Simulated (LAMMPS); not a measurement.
Impacts of C atoms on a fresh (001) slab of Si (diamond structure) at 300 K, 65° from the normal (azimuth 22°), up to 40 at each energy; slab depth and time followed grow with the energy.

Method: classical MD, pair style tersoff/zbl, file SiC.tersoff.zbl (LAMMPS).

| energy (eV) | mean depth of stopped ions | reflected | sputter yield | vacant sites below 4 Å |
|---|---|---|---|---|
| 20 | 1.8 ± 0.6 Å | 15 of 40 | 0 atoms/ion | 0 |
| 50 | 3 ± 1 Å | 22 of 40 | 0.20 ± 0.08 atoms/ion | 0.07 ± 0.04 |
| 100 | 7 ± 1 Å | 20 of 40 | 0.7 ± 0.1 atoms/ion | 0.45 ± 0.09 |
| 200 | 14 ± 2 Å | 17 of 40 | 0.8 ± 0.1 atoms/ion | 1.4 ± 0.2 |
| 300 | 16 ± 2 Å | 10 of 40 | 0.9 ± 0.2 atoms/ion | 3.2 ± 0.3 |

Caution: no electronic stopping, which lengthens ranges.

Caution: depths under zero lie above the old surface, the extra atoms can include the ion, and sites are counted after a short relaxation.

Caution: the (001) face starts bulk-cut, without dimer rows.

Caution (200 and 300 eV): 1 and 4 of the 40 ions reached the held bottom of the slab. They are left out of the mean depth, which is therefore too low, most of all at 300 eV.

Uncertainties are statistical and leave out the potential's own error.
